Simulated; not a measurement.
Start of a relaxation of Au-slab on Co-slab (a run towards one local minimum of the spacing) (layers strained to one cell; started ferromagnetic):

```yaml
crystal:
  lattice:
    - [4.89044, 0.00000, 0.00000]
    - [-2.44522, 4.23524, 0.00000]
    - [0.00000, 0.00000, 33.44400]
  atoms:
    - { symbol: Co, position: [0.16667, 0.33333, 0.26911], spin: 1.7 }
    - { symbol: Co, position: [0.16667, 0.83333, 0.26911], spin: 1.7 }
    - { symbol: Co, position: [0.66667, 0.33333, 0.26911], spin: 1.7 }
    - { symbol: Co, position: [0.66667, 0.83333, 0.26911], spin: 1.7 }
    - { symbol: Co, position: [0.33333, 0.16667, 0.32876], spin: 1.7 }
    - { symbol: Co, position: [0.33333, 0.66667, 0.32876], spin: 1.7 }
    - { symbol: Co, position: [0.83333, 0.16667, 0.32876], spin: 1.7 }
    - { symbol: Co, position: [0.83333, 0.66667, 0.32876], spin: 1.7 }
    - { symbol: Co, position: [0.16667, 0.33333, 0.38841], spin: 1.7 }
    - { symbol: Co, position: [0.16667, 0.83333, 0.38841], spin: 1.7 }
    - { symbol: Co, position: [0.66667, 0.33333, 0.38841], spin: 1.7 }
    - { symbol: Co, position: [0.66667, 0.83333, 0.38841], spin: 1.7 }
    - { symbol: Co, position: [0.33333, 0.16667, 0.44806], spin: 1.7 }
    - { symbol: Co, position: [0.33333, 0.66667, 0.44806], spin: 1.7 }
    - { symbol: Co, position: [0.83333, 0.16667, 0.44806], spin: 1.7 }
    - { symbol: Co, position: [0.83333, 0.66667, 0.44806], spin: 1.7 }
    - { symbol: Au, position: [0.00000, 0.00000, 0.51857] }
    - { symbol: Au, position: [0.33333, 0.66667, 0.51857] }
    - { symbol: Au, position: [0.66667, 0.33333, 0.51857] }
    - { symbol: Au, position: [0.66667, 0.66667, 0.58935] }
    - { symbol: Au, position: [0.00000, 0.33333, 0.58935] }
    - { symbol: Au, position: [0.33333, 0.00000, 0.58935] }
    - { symbol: Au, position: [0.66667, 0.00000, 0.66013] }
    - { symbol: Au, position: [0.00000, 0.66667, 0.66013] }
    - { symbol: Au, position: [0.33333, 0.33333, 0.66013] }
    - { symbol: Au, position: [0.00000, 0.00000, 0.73091] }
    - { symbol: Au, position: [0.33333, 0.66667, 0.73091] }
    - { symbol: Au, position: [0.66667, 0.33333, 0.73091] }
```

These are PBE+D3(BJ) (plane waves to 420 eV, PAW) values and carry that method's errors. Scalar-relativistic, without spin–orbit coupling. Its k-point mesh 9×9×1, Fermi–Dirac width 0.05 eV. A dipole correction is on.

Held fixed: the whole cell; x and y of atoms 23, 24, 25, 26, 27, 28 are held; free forces relaxed under 0.012 eV/Å.

**Question.** What does it relax into, and how much energy is released?

**Answer.** The energy falls by 0.423 eV, and the end has space group P3, which the start had and the run cannot lower; the largest move of an atom within the cell is 0.288 Å (Au26).

```yaml
crystal:
  lattice:
    - [4.89044, 0.00000, 0.00000]
    - [-2.44522, 4.23524, 0.00000]
    - [0.00000, 0.00000, 33.44400]
  atoms:
    - { symbol: Co, position: [0.16669, 0.33334, 0.26697], spin: 1.7 }
    - { symbol: Co, position: [0.16666, 0.83331, 0.26697], spin: 1.7 }
    - { symbol: Co, position: [0.66667, 0.33333, 0.26691], spin: 1.7 }
    - { symbol: Co, position: [0.66666, 0.83334, 0.26697], spin: 1.7 }
    - { symbol: Co, position: [0.33389, 0.16692, 0.32557], spin: 1.7 }
    - { symbol: Co, position: [0.33333, 0.66667, 0.32569], spin: 1.7 }
    - { symbol: Co, position: [0.83308, 0.16697, 0.32557], spin: 1.7 }
    - { symbol: Co, position: [0.83303, 0.66611, 0.32557], spin: 1.7 }
    - { symbol: Co, position: [0.16572, 0.33148, 0.38698], spin: 1.7 }
    - { symbol: Co, position: [0.16576, 0.83428, 0.38698], spin: 1.7 }
    - { symbol: Co, position: [0.66667, 0.33333, 0.38741], spin: 1.7 }
    - { symbol: Co, position: [0.66852, 0.83424, 0.38698], spin: 1.7 }
    - { symbol: Co, position: [0.33183, 0.16569, 0.44633], spin: 1.7 }
    - { symbol: Co, position: [0.33333, 0.66667, 0.44356], spin: 1.7 }
    - { symbol: Co, position: [0.83431, 0.16614, 0.44633], spin: 1.7 }
    - { symbol: Co, position: [0.83386, 0.66817, 0.44633], spin: 1.7 }
    - { symbol: Au, position: [0.00000, 0.00000, 0.51555] }
    - { symbol: Au, position: [0.33333, 0.66667, 0.51920] }
    - { symbol: Au, position: [0.66667, 0.33333, 0.51535] }
    - { symbol: Au, position: [0.66863, 0.66656, 0.59072] }
    - { symbol: Au, position: [0.99793, 0.33137, 0.59072] }
    - { symbol: Au, position: [0.33344, 0.00207, 0.59072] }
    - { symbol: Au, position: [0.66667, 0.00000, 0.66412] }
    - { symbol: Au, position: [0.00000, 0.66667, 0.66412] }
    - { symbol: Au, position: [0.33333, 0.33333, 0.66412] }
    - { symbol: Au, position: [0.00000, 0.00000, 0.73950] }
    - { symbol: Au, position: [0.33333, 0.66667, 0.73944] }
    - { symbol: Au, position: [0.66667, 0.33333, 0.73950] }
```
